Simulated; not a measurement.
Consider an 8-atom supercell of ZnSiP₂ in the chalcopyrite structure (space group I-42d, No. 122; a = 5.419 Å, c = 10.539 Å) at its relaxed geometry.

Level of theory: PBE, no spin-orbit coupling, earlier PAW set.

One neutral defect a cell, atoms relaxed at fixed cell.

One change was made to it. Results:

| quantity | base | after |
|---|---|---|
| largest displacement of a host atom from its site in the perfect cell | – | 0.14 Å |
| pressure | 0.0 GPa | -4.5 GPa |

Q: Which of these changes matches the shifts?
(A) Ni on a Zn site
(B) P vacancy
(C) Ga on a P site, symmetric start

A: A, Ni on a Zn site. For comparison, the pressure in the other runs: P vacancy gives -1.6 GPa; Ga on a P site, symmetric start gives 4.6 GPa.

The magnetic state is the one reached from the starting moments; the real material's order can differ, and small cells can't hold many antiferromagnetic ones. The cell is small, so the values are those of an ordered compound at a high defect concentration; dilute-limit values will differ. The mesh was chosen for an insulator and is coarse for the gapless case. Defects with a symmetric start kept the site's symmetry and may sit on a saddle; the others started slightly shaken. Seeded moments were not kept for Ni on a Zn site, P vacancy and Ga on a P site.
